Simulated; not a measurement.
Polytypes of GaAs

Each stacking of close-packed layers was relaxed in full (another structure type may lie lower); h and c name layers with hexagonal and cubic neighbours, and n counts the layers along c. The k-point meshes leave errors of the order of half a meV per atom in these differences.

These are PBE (plane waves to 420 eV, PAW) values and carry that method's errors. Scalar-relativistic, without spin–orbit coupling; PBE gaps are too small against experiment.

```csv
"polytype (h, c layers)",hexagonality (%),space group,a (Å),c/(n a),"E − E(3C), PBE (meV/atom)",PBE gap (eV),HSE06 gap (eV)
18R (hccchc),33,R3m,4.058,0.8191,+3.8,–,–
15R (hcchc),40,R3m,4.057,0.8196,+4.6,–,–
12R (hcch),50,R3m,4.056,0.8204,+5.8,0.16,–
```
